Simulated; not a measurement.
**Pressure series in hypothetical ReO3 type ScCl3**

Take ScCl₃ in the ReO3 type structure (space group Pm-3m, No. 221; a hypothetical phase, not in the database extracts checked) as the base.

```yaml
crystal:
  lattice:
    - [4.98676, 0.00000, 0.00000]
    - [0.00000, 4.98676, 0.00000]
    - [0.00000, 0.00000, 4.98676]
  atoms:
    - { symbol: Sc, position: [0.00000, 0.00000, 0.00000] }
    - { symbol: Cl, position: [0.50000, 0.00000, 0.00000] }
    - { symbol: Cl, position: [0.00000, 0.00000, 0.50000] }
    - { symbol: Cl, position: [0.00000, 0.50000, 0.00000] }
```

The cell is relaxed at each pressure within the cubic symmetry Pm-3m, so the octahedra can't tilt, as they often do in this structure type under pressure.

Levels (PAW): PBE (420 eV, no SOC); r2SCAN (500 eV, scalar-relativistic without spin-orbit coupling).

The base cell above is that of PBE; each level relaxes its own structures.

```csv
case,"shift of the gap caused by the change, PBE","shift of the gap caused by the change, r2SCAN"
pressure −2 GPa,-0.08 eV,-0.07 eV
pressure −1 GPa,-0.03 eV,-0.03 eV
pressure 0.3 GPa,+0.01 eV,+0.01 eV
pressure 0.7 GPa,+0.02 eV,___
pressure 1.5 GPa,+0.04 eV,+0.04 eV
pressure 3 GPa,+0.06 eV,___
pressure 5 GPa,+0.08 eV,___
pressure 7.5 GPa,+0.10 eV,___
pressure 10 GPa,+0.10 eV,+0.10 eV
```

### Question
What belongs in the blanks?

### Answer

- pressure 0.7 GPa, shift of the gap caused by the change, r2SCAN: +0.02 eV
- pressure 3 GPa, shift of the gap caused by the change, r2SCAN: +0.06 eV
- pressure 5 GPa, shift of the gap caused by the change, r2SCAN: +0.09 eV
- pressure 7.5 GPa, shift of the gap caused by the change, r2SCAN: +0.10 eV

The two levels differ by at most about 0.02 eV. They put the cases in the same order.

Load acts through the strain it causes; the cubic cell is relaxed under it. No phonon test of stability was made. No other phases were tried under pressure. The final runs are not spin-polarised.
